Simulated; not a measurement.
## Pulling apart rutile-type MgF2 on a (110) plane

A periodic column of 24 atoms of rutile-type MgF2 on a (110) plane, 13.3 Å high with a cross-section of 20.55 Å², is opened rigidly by δ between two planes (F and F) that lie 0.71 Å apart in the crystal; no atom relaxes. E is the energy per area over the closed crystal. It reaches 1.55 J/m² at δ = 3.5 Å and 1.598 J/m² at 7 Å, which is taken as W, the work of separation into unrelaxed faces. Rose's binding relation, made for metals, has E = W·[1 - (1 + t)·exp(-t)] with t = δ/λ, so each row gives a t, and t should be a line through zero in δ. At large t a small error in W moves t much: 1 % in W is about 0.05 at t = 3. Level of theory: PBE (plane waves to 420 eV, PAW). All rows share a 9×4×2 k mesh and Fermi-Dirac smearing of 0.05 eV (energies taken to zero smearing), without spin polarisation or spin-orbit coupling.

```csv
δ (Å),t,E (J/m²)
0.30,0.65,0.224
0.45,0.96,0.399
0.60,1.25,0.569
0.80,1.63,0.773
1.00,1.98,0.941
1.70,?,?
```

The 5 complete rows are fitted with a straight line, t against δ. With u = δ - 0.63, the rows have u = -0.33000, -0.18000, -0.03000, 0.17000, 0.37000. Means: u 0, t 1.294. About the means, the sum of products is 0.58490 and the sum of squares of u is 0.30800; the slope is their ratio. Least squares gives t = 1.294 + 1.899·u. Residuals (row less fit): -0.017, 0.008, 0.013, 0.013, -0.017; standard error 0.018 (degrees of freedom: 3). The slope gives λ = 0.53 Å, and the line's value at δ = 0 is 0.10, where the relation has zero. The relation's largest opening stress is W/(e·λ) = 1.598/(2.718 × 0.53) × 10 = 11 GPa; the steepest step between computed openings has 12 GPa.

Task: What does the fit predict for t at δ = 1.70, and how far is the calculated value from it?

Result: u = 1.07000, so t = 1.294 + 1.899 × 1.07000 = 3.326. The calculation gives 3.09, 0.236 below the prediction (9.7 % of the range of t in the table). The row lies outside the fitted rows, so this is an extrapolation.

 Openings of 0.15, 1.3, 2.2 and 2.8 Å were run too and aren't shown. Only series are tabulated where E rises all the way to W of 0.6 J/m² or more and the shown t lie near a line through zero, so the table doesn't show how often the relation holds.

In energy, the predicted t means E = 1.598 × [1 - (1 + 3.33)·exp(-3.33)] = 1.35 J/m², against 1.30 J/m² from the run.

Each row is one calculation, so residuals can be the form's limits or numerical noise.
